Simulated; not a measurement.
Base system: Sr in the fcc (Cu type) structure (space group Fm-3m, No. 225; a = 6.029 Å). Axes: x, y, z lie along the cube axes.

The values are results of PBE (PAW, scalar-relativistic without spin-orbit coupling), not measurements.

Strains are applied to the cell and any free atomic positions relax.

One change was made to it. Results:

```csv
quantity,base,after
"pressure (mean of the normal stresses, compression positive)",0.0 GPa,0.0 GPa
shortest interatomic distance,4.263 Å,4.251 Å
energy relative to the base (free energy F),0 meV/atom,+0.1 meV/atom
band gap,zero,zero
```

Q: Which change produced these results?
A) tensor shear ε_xy = +1.43 %
B) tensor shear ε_xy = +0.29 %
C) tensor shear ε_xy = +1.71 %

A: B, tensor shear ε_xy = +0.29 %. For comparison, the energy relative to the base in the other runs: tensor shear ε_xy = +1.43 % gives +1.4 meV/atom; tensor shear ε_xy = +1.71 % gives +2.0 meV/atom.

Whether these cells are dynamically stable was not tested.
